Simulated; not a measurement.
ZrPbO₃ (Amm2), PBEsol with spin-orbit coupling, rigid bands run with an electronic-structure code. Condition of this run: spin-orbit coupling switched on. Band gap 2.34 eV, N_c = 1.45e19 cm⁻³ and N_v = 1.50e19 cm⁻³ at 300 K, conductivity masses along x (a = (4.11, 0.00, 0.00) Å; b = (0.00, 2.93, 3.00) Å; c = (0.00, -2.93, 3.00) Å) of 0.527 mₑ (electrons) and 0.396 mₑ (holes). Take k_BT = 0.02585 eV.

### Question
What built-in voltage has an abrupt junction with N_A = 1e17 and N_D = 1e18 cm⁻³, all dopants ionised?

### Answer
V_bi = E_g/e − (k_BT/e) ln(N_c N_v/(N_A N_D)) = 2.34 − 0.02585 × 7.68 = 2.14 V, for the computed gap.

### Question
Find the intrinsic carrier density and the intrinsic Fermi level.

### Answer
n_i = √(N_c N_v) exp(−E_g/2k_BT) = 1.47e19 × exp(−45.26) = 3.3e-1 cm⁻³. The level lies (k_BT/2) ln(N_v/N_c) = 0 meV from mid-gap (positive towards the conduction band). Each 0.1 eV added to the gap lowers n_i by a factor of 6.9.

### Question
A film of it is 5 nm thick, with its normal along the direction named. Estimate the confinement energies in an infinite well.

### Answer
ħ²π²/(2m t²) = 0.376 eV·nm²/(m/mₑ × t²) gives 28.5 meV for electrons and 38.0 meV for holes, so the gap would widen to about 2.41 eV. Finite barriers and nonparabolic bands lower this, and with several valleys or bands the heaviest mass along the normal sets the lowest level, not this average.

Rigid bands with the computed gap; masses take one relaxation time for all states.

Formula and space group known from diffraction (Crystallography Open Database), not checked to be the room-temperature form: ZrPbO3 (Amm2).
